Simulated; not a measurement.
Functionals compared on O on monolayer 1H WS2, one in a 3x3 cell, started at the site 'top S', in the program (plane waves, PAW). The structure was relaxed with PBE; the other rows are single points on it, each with its references at the same level. Cutoff 420 eV (500 eV for r2SCAN). The points keep PBE's geometry, so the relaxation of a polaron and the settling of charge on one site are left out.

Host crystal: monolayer 1H WS2, with a band gap (PBE, scalar-relativistic without spin-orbit coupling).

Set-up: 28 atoms; mesh 2x2x1; 0.01 eV smearing; dipole correction on; 1 atoms held, the rest relaxed; held to the part of the start's symmetry that mesh and held atoms allow; spin-polarised, no spin-orbit, no U, no dispersion correction. The starting moment vanished. At the end it is bonded to S. In PBE it is, or lies within 0.03 eV of, the lowest of the starts that converged. These notes are the PBE run's. r2SCAN: The program's check for a lower electronic state was not made. Adsorption energies are against ½ O2(g). A negative adsorption energy means that the adsorbate is more stable on the surface than in its reference.

```
functional  adsorption energy (eV)  magnetic moment of the cell (μB)  rough cost of the single point
----------  ----------------------  --------------------------------  ------------------------------
PBE                          -0.33                              0.00                               –
RPBE                             ?                              0.00     very roughly 7 core-minutes
r2SCAN                       -0.35                              0.00  around 14 core-minutes (rough)
```

Complete the blanks.


- RPBE, adsorption energy (eV): -0.14

The program is a first-principles code.
